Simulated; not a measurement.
The (100) surface of germanium, 2 pairs of surface atoms bonded, no caps (bottom of the slab: built like the top, H on every dangling bond, free)

The numbers are results of PBE (plane waves to 420 eV, PAW), not measurements.

Model: 40-atom slab, 13.3 Å thick at the start with caps and adatoms (thin: gaps and levels are the slab's own), 4x4x1 mesh, Fermi-Dirac 0.025 eV, dipole correction, 4 atoms held, the rest relaxed; both bonded pairs tilt the same way, and the start symmetry is kept, so this isn't the known ground state, where tilts alternate along the row; larger cells not searched; no spin, no spin-orbit, no U. In PBE it is, or lies within 0.01 eV a 1x1 cell of, the lowest of the 2 structures of its composition computed so far; larger cells were not tried.

The gap of the slab on its k-mesh comes out as 0.40 eV and the highest filled level below the top vacuum level is 4.67 eV. Relaxation from the built start, where the top pairs were already bonded and tilted, releases 1.75 eV for the whole cell, both faces included; this isn't the energy gained by forming the pairs. The cost is around 40 core-minutes (rough).
